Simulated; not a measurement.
Starting structure for a constructed model of the (0001) surface of hcp Ru, (√3x√3)R30° layer of Te, one a cell, on the site that continues the host's stacking (bottom of the slab: a bare face, its two planes held).

```xyz
19
Lattice="4.0821 2.3568 0.0000 -4.0821 2.3568 0.0000 0.0000 0.0000 29.5000" Properties=species:S:1:pos:R:3 pbc="T T T"
Ru     1.3607     0.7856     8.1294
Ru     0.0000     3.1424     8.1294
Ru    -1.3607     0.7856     8.1294
Ru     0.0000     1.5712    10.2759
Ru     2.7214     1.5712    10.2759
Ru    -2.7214     1.5712    10.2759
Ru     1.3607     0.7856    12.4225
Ru     0.0000     3.1424    12.4225
Ru    -1.3607     0.7856    12.4225
Ru     0.0000     1.5712    14.5690
Ru     2.7214     1.5712    14.5690
Ru    -2.7214     1.5712    14.5690
Ru     1.3607     0.7856    16.7155
Ru     0.0000     3.1424    16.7155
Ru    -1.3607     0.7856    16.7155
Ru     0.0000     1.5712    18.8620
Ru     2.7214     1.5712    18.8620
Ru    -2.7214     1.5712    18.8620
Te     1.3607     0.7856    21.3706
```

These are PBE (plane waves to 420 eV, PAW) values and carry that method's errors.

Model: 19-atom slab, 13.2 Å thick at the start with caps and adatoms (thin: gaps and levels are the slab's own), 9x9x1 mesh, Fermi-Dirac 0.1 eV, dipole correction, 6 atoms held, the rest relaxed; start symmetry kept, larger cells not searched; no spin, no spin-orbit, no U. Held atoms (counted from 1): 1, 2, 3, 4, 5, 6.

### Question
Which atoms move most when this structure relaxes, how far, and what energy is gained?

### Answer
the energy falls by 0.77 eV. It is one candidate, not shown to be the stable structure of the face. Moves over a fifth of the largest (Å, atoms counted from 1):

```tsv
atom	Δx	Δy	Δz
Te19	0.00	0.00	-0.44
```

Path of the relaxation:

```tsv
step	E − E_final (eV)	largest force component (eV/Å)
1	0.771	2.888
2	0.200	1.789
3	0.022	0.286
4	0.002	0.071
5	0.000	0.023
6	0.000	0.004
```
